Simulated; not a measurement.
Base system: CdSe in the wurtzite structure (space group P6_3mc, No. 186; a = 4.3019 Å, c = 7.0211 Å). Axes: x lies along a and z along c of the hexagonal cell.

All numbers come from PBEsol/PAW, no spin-orbit coupling.

Free-standing slabs (4 atom(s) a layer) normal to the y axis with 15 Å of vacuum; in-plane cell held at bulk.

One change was made to it. Results:

```tsv
quantity	base	after
gap character	–	direct at Γ
band gap	0.54 eV	1.14 eV
valence-band top at Γ (three highest levels, from the VBM)	0.00, 0.00, -0.05 eV	0.00, -0.18, -0.25 eV
```

### Question
Name the change that was made.
A) 3 layers
B) 1 layer
C) 4 layers
D) 2 layers

### Answer
A, 3 layers. For comparison, the band gap in the other runs: 4 layers gives 1.01 eV; 2 layers gives 1.32 eV; 1 layer gives 1.73 eV.

No phonon test of stability was made. k-point labels follow each cell's own Brillouin zone.
